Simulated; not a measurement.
Starting structure for a constructed model of the (111) surface of fcc Pd, a pseudomorphic layer of Rh in the host's stacking (bottom of the slab: a bare face, its two planes held).

```yaml
crystal:
  lattice:
    - [2.78861, 0.00000, 0.00000]
    - [-1.39431, 2.41501, 0.00000]
    - [0.00000, 0.00000, 30.00000]
  atoms:
    - { symbol: Pd, position: [0.33333, 0.66667, 0.26946] }
    - { symbol: Pd, position: [0.66667, 0.33333, 0.34536] }
    - { symbol: Pd, position: [0.00000, 0.00000, 0.42125] }
    - { symbol: Pd, position: [0.33333, 0.66667, 0.49715] }
    - { symbol: Pd, position: [0.66667, 0.33333, 0.57304] }
    - { symbol: Pd, position: [0.00000, 0.00000, 0.64894] }
    - { symbol: Rh, position: [0.33333, 0.66667, 0.73054] }
```

The numbers are results of PBE (plane waves to 420 eV, PAW), not measurements.

Slab: 7 atoms, 13.8 Å thick at the start; k 15x15x1, smearing 0.1 eV, dipole-corrected; 2 atoms held, the rest relaxed; symmetry of the start imposed; no spin, no spin-orbit, no U. Held atoms (counted from 1): 1, 2.

Which atoms move most when this structure relaxes, how far, and what energy is gained?

the energy falls by 0.15 eV. In PBE it is, or lies within 0.01 eV a 1x1 cell of, the lowest of the 2 structures of its composition computed so far; larger cells were not tried. Moves over a fifth of the largest (Å, atoms counted from 1):

```tsv
atom	Δx	Δy	Δz
Rh7	0.00	0.00	-0.27
```

Path of the relaxation:

```
step  E − E_final (eV)  largest force component (eV/Å)
----  ----------------  ------------------------------
1                0.152                           0.985
2                0.021                           0.590
3                0.001                           0.090
4                0.000                           0.010
5                0.000                           0.010
```
